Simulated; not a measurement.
# A computed series for AlN: pressure series

Start from AlN in the zinc blende structure (space group F-43m, No. 216).

```xyz
2
Lattice="0.0000 2.1849 2.1849 2.1849 0.0000 2.1849 2.1849 2.1849 0.0000" Properties=species:S:1:pos:R:3 pbc="T T T"
N      3.2774     3.2774     3.2774
Al     0.0000     0.0000     0.0000
```

Cell and atoms are relaxed at each pressure.

Method: r2SCAN, scalar-relativistic without spin-orbit coupling.

```json
[
 {"variant": "base", "smallest direct gap": "4.84 eV", "volume per atom": "10.43 Å³", "band gap": "3.94 eV"},
 {"variant": "pressure −2 GPa", "smallest direct gap": "4.75 eV", "volume per atom": "10.53 Å³", "band gap": "3.93 eV"},
 {"variant": "pressure −1 GPa", "smallest direct gap": "4.80 eV", "volume per atom": "10.48 Å³", "band gap": "3.94 eV"},
 {"variant": "pressure 0.3 GPa", "smallest direct gap": "4.85 eV", "volume per atom": "10.42 Å³", "band gap": "3.94 eV"},
 {"variant": "pressure 0.7 GPa", "smallest direct gap": "4.87 eV", "volume per atom": "10.40 Å³", "band gap": "3.94 eV"},
 {"variant": "pressure 1.5 GPa", "smallest direct gap": "(withheld)", "volume per atom": "10.36 Å³", "band gap": "3.95 eV"},
 {"variant": "pressure 3 GPa", "smallest direct gap": "4.97 eV", "volume per atom": "10.29 Å³", "band gap": "3.95 eV"},
 {"variant": "pressure 5 GPa", "smallest direct gap": "5.06 eV", "volume per atom": "10.20 Å³", "band gap": "3.96 eV"},
 {"variant": "pressure 7.5 GPa", "smallest direct gap": "5.16 eV", "volume per atom": "10.09 Å³", "band gap": "3.97 eV"},
 {"variant": "pressure 10 GPa", "smallest direct gap": "5.25 eV", "volume per atom": "9.98 Å³", "band gap": "(withheld)"}
]
```

**Question.** What belongs in the blanks?

**Answer.** 
- pressure 1.5 GPa, smallest direct gap: 4.91 eV
- pressure 10 GPa, band gap: 3.98 eV

Load acts through the strain it causes; cell and atoms are relaxed under it. Whether these cells are dynamically stable was not tested. Tetrahedral semiconductors of this kind turn to denser phases somewhere between about 1 and 50 GPa; those were not computed, so compressed cells here can lie past the real transition. This is not the structure that AlN has at room temperature and ambient pressure.
